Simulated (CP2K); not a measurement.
CP2K run on Bi2Te3 (R3m, 5 atoms in the cell): self-consistent single point.

Method: PBE, GPW, TZVP-MOLOPT-PBE-GTH basis, GTH-PBE potentials (POTENTIAL_UZH) (CP2K).

```
Bi2Te3
1.0
   10.52558     0.00000     0.00000
    9.60512     4.30459     0.00000
    9.60512     2.05388     3.78299
Bi Te
2 3
Direct
  0.40163   0.40163   0.40163
  0.60000   0.60000   0.60000
  0.00000   0.00000   0.00000
  0.21000   0.21000   0.21000
  0.79000   0.79000   0.79000
```

Reference input (self-consistent single point, DFT PBE, GPW, DZVP-MOLOPT-SR-GTH basis, GTH-PBE potentials (GTH_POTENTIALS)): CUTOFF = 400 Ry; REL_CUTOFF = 50 Ry; SMEAR/METHOD = FERMI_DIRAC; ELECTRONIC_TEMPERATURE = 116.05 K; KPOINTS/SCHEME = MONKHORST-PACK 3 3 3; XC_FUNCTIONAL = PBE; Bi/BASIS_SET = DZVP-MOLOPT-SR-GTH-q5; Bi/POTENTIAL = GTH-PBE-q5; Te/BASIS_SET = DZVP-MOLOPT-SR-GTH-q6; Te/POTENTIAL = GTH-PBE-q6; METHOD = GPW; EPS_DEFAULT = 1e-10. This run's input differs from it in these lines:

```diff
@@ -9,4 +9,4 @@
   &DFT
-    BASIS_SET_FILE_NAME BASIS_MOLOPT
-    POTENTIAL_FILE_NAME GTH_POTENTIALS
+    BASIS_SET_FILE_NAME BASIS_MOLOPT_UZH
+    POTENTIAL_FILE_NAME POTENTIAL_UZH
     &QS
@@ -76,3 +76,3 @@
     &KIND Bi
-      BASIS_SET DZVP-MOLOPT-SR-GTH-q5
+      BASIS_SET TZVP-MOLOPT-PBE-GTH-q5
       POTENTIAL GTH-PBE-q5
@@ -80,3 +80,3 @@
     &KIND Te
-      BASIS_SET DZVP-MOLOPT-SR-GTH-q6
+      BASIS_SET TZVP-MOLOPT-PBE-GTH-q6
       POTENTIAL GTH-PBE-q6
```

The program printed (abridged):

```
 SCF WAVEFUNCTION OPTIMIZATION

  Step     Update method      Time    Convergence         Total energy    Change
     1 NoMix/Diag. 0.40E+00      -     2.25755577       -35.6564322631 -3.57E+01
     2 Broy./Diag. 0.40E+00      -     0.11538442       -35.5211783857  1.35E-01
     3 Broy./Diag. 0.40E+00      -     0.04172715       -35.6034417046 -8.23E-02
     4 Broy./Diag. 0.40E+00      -     0.00830264       -35.5601300593  4.33E-02
     5 Broy./Diag. 0.40E+00      -     0.00585545       -35.5137312269  4.64E-02
     6 Broy./Diag. 0.40E+00      -     0.00045282       -35.5043169330  9.41E-03
     7 Broy./Diag. 0.40E+00      -     0.00014943       -35.5047869913 -4.70E-04
     8 Broy./Diag. 0.40E+00      -     0.00005138       -35.5052467063 -4.60E-04
     9 Broy./Diag. 0.40E+00      -     0.00000950       -35.5054611884 -2.14E-04
    10 Broy./Diag. 0.40E+00      -     0.00000581       -35.5054792600 -1.81E-05
    11 Broy./Diag. 0.40E+00      -     0.00000044       -35.5054762833  2.98E-06
  *** SCF run converged in    11 steps ***

  Overlap energy of the core charge distribution:               0.00000000022109
  Self energy of the core charge distribution:                -75.83132530304096
  Core Hamiltonian energy:                                     15.18992624548527
  Hartree energy:                                              33.23575754422151
  Exchange-correlation energy:                                 -8.09983476977181
  Electronic entropic energy:                                  -0.00000000043141
  Fermi energy:                                                 0.17121711841573

  Total energy:                                               -35.50547628331631
  Total energy (extrapolated to T->0):                        -35.50547628310061

   [... lines left out ...]

 STRESS| Analytical stress tensor [bar]
 STRESS|                        x                   y                   z
 STRESS|      x        1.44712309747E+04  -2.55638582919E+03  -1.52075655030E+03
 STRESS|      y       -2.55638582919E+03   2.58794781619E+04  -3.25185617126E+02
 STRESS|      z       -1.52075655030E+03  -3.25185617126E+02   2.62324635036E+04
 STRESS| 1/3 Trace                                             2.21943908801E+04
```

The run converged in 11 iterations. Against the reference run the pressure hardly changes (2.27 to 2.22 GPa), the largest force goes from 0.356 to 0.381 eV/Å and the gap on the mesh hardly changes (0.283 to 0.290 eV).

The starting cell has typed, rounded lattice constants, without a prior relaxation at this level. Its lattice was rescaled by up to half a per cent. One atom was moved a little off its site on purpose. Spin-orbit coupling is off. Values carry the incompleteness of an atom-centred basis.

Cost on one core of a shared machine: roughly 60 s.
